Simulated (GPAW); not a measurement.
# A short convergence ladder for CsO2 (I4mm, 3 atoms in the cell)

```xyz
3
Lattice="-2.1893 2.1893 3.6378 2.1893 -2.1893 3.6378 2.1893 2.1893 -3.6378" Properties=species:S:1:pos:R:3 pbc="T T T"
Cs     0.0000     0.0000     0.0500
O      0.0000     0.0000     4.3096
O      0.0000     0.0000     2.9660
```

Base method: PBEsol, GPAW PAW datasets PBEsol (made by gpaw-setup) (plane waves; GPAW).

Base settings: mode = pw; ecut = 950 eV; xc = PBEsol; kpts = 5 5 5; mesh shift (steps) = 0 0 0; occupations.name = fermi-dirac; occupations.width = 0.1 eV; nbands = -11; convergence.forces = 0.001 eV/Å; symmetry.symmorphic = false.

The count of work is k-points × plane waves × bands × iterations; it is no time. Core times come from one kind of shared machine, to one figure; runs under 30 s give none.

**The k-point mesh**

Only quantities that move along the ladder and can be compared are tabulated.

| kpts | free energy less the last step's (meV/atom) | largest difference of a force vector from the last step's (eV/Å) | count of work / last | core time / last (rough) |
|---|---|---|---|---|
| 2 2 2 | -2.58 | 0.044 | 0.11 | – |
| 3 3 3 | 2.99 | 0.003 | 0.20 | 0.3 |
| 4 4 4 | -0.43 | 0.001 | 0.51 | 0.6 |
| 5 5 5 | 0.08 | 0.003 | 0.52 | 0.6 |
| 6 6 6 | 0.00 | 0.000 | 1.0 | 1 |

Coarsest kpts that holds the free energy within 0.5 meV/atom of the last step, with all finer ones: 4 4 4; the step before is off by 3.0 meV/atom.

Coarsest kpts that holds the forces within 0.02 eV/Å of the last step, with all finer ones: 3 3 3, at 0.20 of the last step's count of work and about 0.3 of the last step's time; the step before is off by 0.044 eV/Å.

All runs are without spin polarization. CsO2 is a superoxide with one unpaired electron per O2 unit, so this is not its magnetic ground state: with 21 electrons in the cell, the spin-paired run has a partly filled band, and the mesh convergence shown is that of this metallic state.

On the base run: the starting cell comes from a database of computed structures (which also holds hypothetical and non-ambient phases and stackings), without a prior relaxation at this level. Its lattice was rescaled by up to half a per cent. One atom was moved a little off its site on purpose.
